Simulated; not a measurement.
## Pulling apart fcc Ir on a (110) plane

A periodic column of 9 atoms of fcc Ir on a (110) plane, 12.3 Å high with a cross-section of 10.60 Å², is opened rigidly by δ between two planes (Ir and Ir) that lie 1.37 Å apart in the crystal; no atom relaxes. E is the energy per area over the closed crystal. It reaches 6.14 J/m² at δ = 3.5 Å and 6.199 J/m² at 7 Å, which is taken as W, the work of separation into unrelaxed faces. Rose's binding relation, made for metals, has E = W·[1 - (1 + t)·exp(-t)] with t = δ/λ, so each row gives a t, and t should be a line through zero in δ. At large t a small error in W moves t much: 1 % in W is about 0.05 at t = 3. Method: PBE (plane waves to 420 eV, PAW). All rows share a 15×11×4 k mesh and Fermi-Dirac smearing of 0.1 eV (energies taken to zero smearing), without spin polarisation or spin-orbit coupling.

```
δ (Å)     t  E (J/m²)
-----  ----  --------
0.30   0.54     0.633
0.45   0.79     1.172
0.60   1.04     1.738
0.80   1.37     2.476
1.00   1.71     3.161
1.70      ?         ?
```

Question: Using a straight line, estimate the missing t at δ = 1.70 from the other rows, showing the fit.

Answer: With u = δ - 0.63, the rows have u = -0.33000, -0.18000, -0.03000, 0.17000, 0.37000. Means: u 0, t 1.090. About the means, the sum of products is 0.51400 and the sum of squares of u is 0.30800; the slope is their ratio. Least squares gives t = 1.090 + 1.669·u. Residuals (row less fit): 0.001, 0.000, 0.000, -0.004, 0.002; standard error 0.003 (degrees of freedom: 3). The slope gives λ = 0.60 Å, and the line's value at δ = 0 is 0.04, where the relation has zero. The relation's largest opening stress is W/(e·λ) = 6.199/(2.718 × 0.60) × 10 = 38 GPa; the steepest step between computed openings has 38 GPa. At the withheld row, u = 1.07000, so t = 1.090 + 1.669 × 1.07000 = 2.876. The calculation gives 2.96, 0.084 above the prediction (3.5 % of the range of t in the table). The row lies outside the fitted rows, so this is an extrapolation.

 Openings of 0.15, 1.3, 2.2 and 2.8 Å were run too and aren't shown. Only series are tabulated where E rises all the way to W of 0.6 J/m² or more and the shown t lie near a line through zero, so the table doesn't show how often the relation holds.

In energy, the predicted t means E = 6.199 × [1 - (1 + 2.88)·exp(-2.88)] = 4.85 J/m², against 4.93 J/m² from the run.

Each row is one calculation, so residuals can be the form's limits or numerical noise.
